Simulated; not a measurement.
Band offset of InP/MgSe (110) on Ge by the potential line-up, from a (110) superlattice of 7 layers of InP and 7 of MgSe (both in the zinc blende type), in-plane lattice that of Ge; the cell holds In7P7Mg7Se7 (MgSe held in this type, which need not be the stable form); the substrate's cell, relaxed on its own mesh, departs from cubic by 0.3 %. Offsets are the edge of MgSe less that of InP.

Methods: PBE (plane waves to 420 eV, PAW); HSE06 (plane waves to 420 eV, PAW). Geometries and values that name no level are of the first. Scalar-relativistic, without spin–orbit coupling; PBE gaps are too small against experiment. Its k-point mesh 6×4×1, Fermi–Dirac width 0.01 eV. HSE06 ran on meshes of its own (5×4×5); its edges and gaps are taken over the mesh and over extra points off it, mostly where PBE has its edges.

| quantity (eV) | InP | MgSe |
|---|---|---|
| valence edge over the bulk's mean potential (HSE06) | 3.330 | 0.059 |
| conduction edge over the same (HSE06) | 4.565 | 3.464 |

In the superlattice the mean electrostatic potential energy in MgSe lies +1.815 eV against that in InP (PBE).

Q: Work out the offsets and the type of alignment.

A: Valence: 0.059 − (3.330) + (+1.815) = -1.46 eV. Conduction: 3.464 − (4.565) + (+1.815) = +0.71 eV. The junction is type I (straddling).
